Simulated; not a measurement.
Unnamed-code run on LaCo5 (P1, 6 atoms in the cell): self-consistent single point.

Computed with LDA (PW92), PAW files made with PBE (plane waves; the unnamed code).

The change in words: atoms moved at random. Reference geometry:
```
LaCo5
1.0
    5.02268     0.00000     0.00000
   -2.51134     4.34977     0.00000
    0.00000     0.00000     3.96039
La Co
1 5
Direct
  0.00000   0.00000   0.00000
  0.33333   0.66667   0.00000
  0.66667   0.33333   0.00000
  0.50000   0.00000   0.50000
  0.50000   0.50000   0.50000
  0.00000   0.50000   0.50000
```
Moments meant for the start (each program seeds them in its own way; μB, in the order of the atoms La Co Co Co Co Co): 0.0 3.0 3.0 3.0 3.0 3.0.

Reference input (self-consistent single point, DFT, LDA (PW92), plane waves, PAW files made with PBE): kpoints.mp_grid.grid = 5 5 6; hamiltonian.xc = lda; hamiltonian.pseudopotentials = {kind: paw} (the program's default PAW files); magnetization.spin_polarized = true; scf.occupations.method = fermi_dirac; scf.occupations.width = 0.05 eV. This run's input differs from it in these lines:

Unnamed-code input:
```diff
@@ -7,8 +7,8 @@
   atoms:
-    - { symbol: La, position: [0.00000000, 0.00000000, 0.00000000] }
-    - { symbol: Co, position: [0.33333300, 0.66666700, 0.00000000], spin: 3.0 }
-    - { symbol: Co, position: [0.66666700, 0.33333300, 0.00000000], spin: 3.0 }
-    - { symbol: Co, position: [0.50000000, 0.00000000, 0.50000000], spin: 3.0 }
-    - { symbol: Co, position: [0.50000000, 0.50000000, 0.50000000], spin: 3.0 }
-    - { symbol: Co, position: [0.00000000, 0.50000000, 0.50000000], spin: 3.0 }
+    - { symbol: La, position: [-0.00402900, -0.01352200, 0.00436400] }
+    - { symbol: Co, position: [0.35138500, 0.67620100, -0.00452400], spin: 3.0 }
+    - { symbol: Co, position: [0.67055800, 0.33118800, 0.01612800], spin: 3.0 }
+    - { symbol: Co, position: [0.49913700, 0.01057400, 0.48557400], spin: 3.0 }
+    - { symbol: Co, position: [0.49055200, 0.49618000, 0.49994200], spin: 3.0 }
+    - { symbol: Co, position: [-0.00760300, 0.49938100, 0.49851600], spin: 3.0 }
 kpoints:
```

The program printed (abridged):

```
SCF iter   1: F=—  HF=-31394.039589 eV  |F-HF|=—  |Δ(HF+E_count)|=         —  Δρ=1.96e-1 (↑1.96e-1 ↓4.63e-2)  dr2=2.26e1  dr2_m=9.89e0  M=8.356 μB ∫|m|=9.302 μB  β_m=0.30  ethr=3.10e-3  ⟨swp⟩=5.4  Hψ=32757  notcnv=0  defer=2
Mixer restart at iter 1: flushing history
all-band conjugate gradients solve this SCF's bands
preconditioner: auto → Kerker (q_TF=auto, 2.776 Å⁻¹)
   [... lines left out ...]
SCF iter  17: F=—  HF=-31389.807464 eV  |F-HF|=—  |Δ(HF+E_count)|=   2.39e-9  Δρ=3.21e-6 (↑2.69e-6 ↓3.21e-6)  dr2=2.12e-8  dr2_m=6.60e-10  M=6.683 μB ∫|m|=7.832 μB  β_m=0.74  ethr=1.80e-10  ⟨swp⟩=2.0  Hψ=13699  notcnv=0  defer=1158
SCF iter  18: F=-31389.807464 eV  HF=-31389.807464 eV  |F-HF|=1.84e-8  |Δ(HF+E_count)|=   2.91e-9  Δρ=4.21e-6 (↑9.98e-7 ↓4.21e-6)  dr2=2.05e-8  dr2_m=2.29e-9  M=6.683 μB ∫|m|=7.832 μB  ethr=2.20e-11  ⟨swp⟩=8.5  Hψ=40904  notcnv=0
SCF 1 converged in 18 iterations: F = -31389.807464 eV  dr2 = 2.05e-8
Magnetization: 6.6830 μB (51.3415 up, 44.6585 down)
Absolute magnetization: 7.8359 μB (∫|ρ↑−ρ↓|, with the PAW one-centre terms)
Spin contamination: 0.2072 ħ² per cell (⟨S²⟩ above its minimum at these occupations)
Per-site moments (μB) at R_I (Å): [(-0.1341018403168562, 1.156926442960902), (1.454751348295809, 0.9925405886219778), (1.4439070024375231, 0.9589715855299232), (1.4315978745267042, 0.9589715855299232), (1.441541202300996, 0.9925405886219778), [...]
Free energy (F): -31389.807464 eV
Internal energy: -31389.728364 eV  (E = F + TS)
E sigma→0 (E₀):  -31389.767914 eV
Entropy (-TS):   -0.079100 eV (-13.183 meV/atom)
Fermi energy:    15.854872 eV
--- Forces (eV/Å), atoms counted from 1 ---
  atom   1  La    -0.05269958     0.41424217    -0.15113936
   [... lines left out ...]
  atom   6  Co     0.32130609     0.01853465     0.16023137
--- Stress (GPa, compression-positive) ---
      -10.728617       0.230756       0.000948
        0.230756     -10.950275      -0.140808
        0.000949      -0.140808     -11.667955
  P = ⅓ Tr σ = -11.1156 GPa (-111.156 kbar)
  The stress holds the Pulay correction. Without it, at fixed plane waves, as pw.x and ABINIT print it: P = -11.1913 GPa
```

The run converged in 18 iterations. Against the reference run the free energy rises by 9.9 meV/atom, the pressure goes from -11.64 to -11.12 GPa, the largest force goes from 0.000 to 0.590 eV/Å and the size of the net moment moves little (1.12 to 1.11 μB/atom).

The starting cell comes from a database of computed structures (which also holds hypothetical and non-ambient phases and stackings), without a prior relaxation at this level. For this run, on top of that: atoms moved at random. The magnetic order is the one reached from the typed start; others were not searched systematically. With a pressure of about -11 GPa the cell is away from its equilibrium volume at this level. The unnamed code's pressure includes its estimate of the finite-basis (Pulay) stress.

Cost on one core of a shared machine: roughly 70 s.
